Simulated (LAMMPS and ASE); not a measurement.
Interatomic potentials scored against PBE on 5 thermal frames of Ge3Si melt or glass, 64 atoms, from DFT MD at 300 K and 0 GPa (started from the quench; by its diffusion the run was arrested, a glass or viscous melt).

Reference: DFT, PBE, plane waves, the unnamed code's default PAW set, run with the unnamed code at one k-point, whose own sampling error enters the misses (most for metals); rms force 0.49 eV/Å, static pressure -0.2 GPa, which carries the basis error of a finite cutoff. Potentials ran in LAMMPS and ASE. The MPtrj networks were trained on PBE and PBE+U, and their training set holds relaxations of crystals, many of these compositions among them. Potentials trained on another functional, or fitted to measurement, also carry the gap between that and the reference.

- CHGNet r2SCAN: CHGNet transfer-learned on r2SCAN data
- CHGNet 0.3.0: CHGNet 0.3.0, trained on MPtrj (PBE and PBE+U)
- SevenNet-l3i5: SevenNet-l3i5, trained on MPtrj
- SiCGe.tersoff-Si(D)-Ge: classical MD, LAMMPS pair style tersoff, file SiCGe.tersoff (SiCGe.tersoff-Si(D)-Ge)
- SevenNet-0: SevenNet-0, trained on MPtrj

```json
[
 {"potential": "SevenNet-l3i5", "force RMSE (eV/Å)": "0.19", "RMSE over rms force": "0.39", "force correlation": "0.92", "relative energy RMSE (meV/atom)": "2.5", "static pressure miss (GPa)": "-0.7"},
 {"potential": "SevenNet-0", "force RMSE (eV/Å)": "0.20", "RMSE over rms force": "0.41", "force correlation": "0.91", "relative energy RMSE (meV/atom)": "3.2", "static pressure miss (GPa)": "-0.2"},
 {"potential": "CHGNet 0.3.0", "force RMSE (eV/Å)": "0.26", "RMSE over rms force": "0.54", "force correlation": "0.87", "relative energy RMSE (meV/atom)": "1.9", "static pressure miss (GPa)": "-0.3"},
 {"potential": "CHGNet r2SCAN", "force RMSE (eV/Å)": "0.36", "RMSE over rms force": "0.73", "force correlation": "0.71", "relative energy RMSE (meV/atom)": "4.0", "static pressure miss (GPa)": "-2.4"},
 {"potential": "SiCGe.tersoff-Si(D)-Ge", "force RMSE (eV/Å)": "0.84", "RMSE over rms force": "1.71", "force correlation": "0.65", "relative energy RMSE (meV/atom)": "7.4", "static pressure miss (GPa)": "-3.7"}
]
```
